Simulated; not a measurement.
**Effect of Se vacancy, symmetric start on PbSe**

The reference is an 8-atom supercell of PbSe in the rock salt structure (space group Fm-3m, No. 225; a = 6.178 Å) at its relaxed geometry.

One thing is altered: one Se atom is removed, atoms relaxed at fixed cell.

Computed with r2SCAN (PAW; 500 eV plane waves; no spin-orbit coupling). Settings: 4×4×4 k-points, 0.01 eV Fermi–Dirac smearing.

```csv
quantity,base,changed,shift
pressure,0.1 GPa,-1.6 GPa,-1.64 GPa
largest displacement of a host atom from its site in the perfect cell,–,0.00 Å,–
mean distance from the defect site to its nearest host atoms,3.09 Å,3.09 Å,0.00 Å
```

Final structure:

```yaml
crystal:
  lattice:
    - [-6.17802, 0.00000, 0.00000]
    - [0.00000, 0.00000, 6.17802]
    - [0.00000, 6.17802, 0.00000]
  atoms:
    - { symbol: Se, position: [0.50000, 0.00000, 0.50000] }
    - { symbol: Se, position: [0.50000, 0.50000, 0.00000] }
    - { symbol: Se, position: [0.00000, 0.50000, 0.50000] }
    - { symbol: Pb, position: [0.50000, 0.50000, 0.50000] }
    - { symbol: Pb, position: [0.00000, 0.50000, 0.00000] }
    - { symbol: Pb, position: [0.00000, 0.00000, 0.50000] }
    - { symbol: Pb, position: [0.50000, 0.00000, 0.00000] }
```

In so small a cell the defect repeats every few ångströms: this is an ordered compound, not a dilute defect. A case with no gap was solved on a k-mesh chosen for an insulator, which is coarse for it. The cell kept its cubic symmetry (Pm-3m), which fixes every atom: each Pb atom next to the vacancy lies midway between two of its periodic images. The zero displacement is thus forced and doesn't show how atoms relax around a lone vacancy, and the structure may be a saddle. The defect cell is spin-polarised and ends with 0.2 μB, a fractional moment that hangs on the mesh and smearing.
